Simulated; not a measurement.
Start of a relaxation of (MgSe)7/(CuI)7 zinc blende (110) superlattice on MgSe (MgSe held in this type, which need not be the stable form):

```yaml
crystal:
  lattice:
    - [4.23930, 0.00000, 0.00000]
    - [0.00000, 5.99490, 0.00000]
    - [0.00000, 0.00000, 30.01138]
  atoms:
    - { symbol: Mg, position: [0.00000, 0.00000, 0.00000] }
    - { symbol: Se, position: [0.50000, 0.25000, 0.00000] }
    - { symbol: Mg, position: [0.50000, 0.50000, 0.07063] }
    - { symbol: Se, position: [0.00000, 0.75000, 0.07063] }
    - { symbol: Mg, position: [0.00000, 0.00000, 0.14126] }
    - { symbol: Se, position: [0.50000, 0.25000, 0.14126] }
    - { symbol: Mg, position: [0.50000, 0.50000, 0.21188] }
    - { symbol: Se, position: [0.00000, 0.75000, 0.21188] }
    - { symbol: Mg, position: [0.00000, 0.00000, 0.28251] }
    - { symbol: Se, position: [0.50000, 0.25000, 0.28251] }
    - { symbol: Mg, position: [0.50000, 0.50000, 0.35314] }
    - { symbol: Se, position: [0.00000, 0.75000, 0.35314] }
    - { symbol: Mg, position: [0.00000, 0.00000, 0.42377] }
    - { symbol: Se, position: [0.50000, 0.25000, 0.42377] }
    - { symbol: Cu, position: [0.50000, 0.50000, 0.49520] }
    - { symbol: I, position: [0.00000, 0.75000, 0.49520] }
    - { symbol: Cu, position: [0.00000, 0.00000, 0.56743] }
    - { symbol: I, position: [0.50000, 0.25000, 0.56743] }
    - { symbol: Cu, position: [0.50000, 0.50000, 0.63966] }
    - { symbol: I, position: [0.00000, 0.75000, 0.63966] }
    - { symbol: Cu, position: [0.00000, 0.00000, 0.71188] }
    - { symbol: I, position: [0.50000, 0.25000, 0.71188] }
    - { symbol: Cu, position: [0.50000, 0.50000, 0.78411] }
    - { symbol: I, position: [0.00000, 0.75000, 0.78411] }
    - { symbol: Cu, position: [0.00000, 0.00000, 0.85634] }
    - { symbol: I, position: [0.50000, 0.25000, 0.85634] }
    - { symbol: Cu, position: [0.50000, 0.50000, 0.92857] }
    - { symbol: I, position: [0.00000, 0.75000, 0.92857] }
```

The numbers are results of PBE (plane waves to 420 eV, PAW), not measurements. No spin–orbit coupling. Its k-point mesh 6×4×1, Fermi–Dirac width 0.01 eV.

Held fixed: cell quantities a, b, angles; free forces relaxed under 0.02 eV/Å.

### Question
What does it relax into, and how much energy is released?

### Answer
The energy falls by 0.508 eV, and the end has space group Pmm2, which the start had and the run cannot lower.

```yaml
crystal:
  lattice:
    - [4.23930, 0.00000, 0.00000]
    - [0.00000, 5.99490, 0.00000]
    - [0.00000, 0.00000, 30.09590]
  atoms:
    - { symbol: Mg, position: [0.00000, 0.01760, 0.00370] }
    - { symbol: Se, position: [0.50000, 0.25556, 0.00016] }
    - { symbol: Mg, position: [0.50000, 0.50393, 0.07046] }
    - { symbol: Se, position: [0.00000, 0.75338, 0.07129] }
    - { symbol: Mg, position: [0.00000, 0.00484, 0.14164] }
    - { symbol: Se, position: [0.50000, 0.25480, 0.14129] }
    - { symbol: Mg, position: [0.50000, 0.50395, 0.21188] }
    - { symbol: Se, position: [0.00000, 0.75411, 0.21188] }
    - { symbol: Mg, position: [0.00000, 0.00484, 0.28213] }
    - { symbol: Se, position: [0.50000, 0.25480, 0.28248] }
    - { symbol: Mg, position: [0.50000, 0.50393, 0.35331] }
    - { symbol: Se, position: [0.00000, 0.75338, 0.35247] }
    - { symbol: Mg, position: [0.00000, 0.01760, 0.42007] }
    - { symbol: Se, position: [0.50000, 0.25556, 0.42361] }
    - { symbol: Cu, position: [0.50000, 0.47155, 0.48961] }
    - { symbol: I, position: [0.00000, 0.74030, 0.49735] }
    - { symbol: Cu, position: [0.00000, 0.99812, 0.56834] }
    - { symbol: I, position: [0.50000, 0.25210, 0.56673] }
    - { symbol: Cu, position: [0.50000, 0.49442, 0.63923] }
    - { symbol: I, position: [0.00000, 0.75053, 0.63990] }
    - { symbol: Cu, position: [0.00000, 0.99608, 0.71188] }
    - { symbol: I, position: [0.50000, 0.25160, 0.71188] }
    - { symbol: Cu, position: [0.50000, 0.49442, 0.78453] }
    - { symbol: I, position: [0.00000, 0.75053, 0.78387] }
    - { symbol: Cu, position: [0.00000, 0.99812, 0.85543] }
    - { symbol: I, position: [0.50000, 0.25210, 0.85704] }
    - { symbol: Cu, position: [0.50000, 0.47155, 0.93416] }
    - { symbol: I, position: [0.00000, 0.74030, 0.92642] }
```
